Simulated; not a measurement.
The reference is K2Sn2O3 (space group R-3m, No. 166; a = 6.022 Å, c = 14.089 Å (hexagonal axes)). Axes: x lies along a and z along c of the hexagonal cell.

Now apply this change: uniaxial stress, 5 GPa compression along z, with the cell and atoms free to relax against it.

Levels (PAW): PBEsol (420 eV, scalar-relativistic without spin-orbit coupling); r2SCAN (500 eV, without spin-orbit coupling); HSE06 (420 eV, no spin-orbit coupling).

At the geometry relaxed with PBEsol, these levels gave the following band gaps, in shuffled order: (a) 0.77 eV, (b) 1.48 eV, (c) 1.11 eV.

**Question.** Match each gap to its level.

**Answer.** (a) PBEsol; (b) HSE06; (c) r2SCAN.

Single points use the geometry relaxed with PBEsol. Load acts through the strain it causes; cell and atoms are relaxed under it. Stability under load was not tested beyond the relaxation.
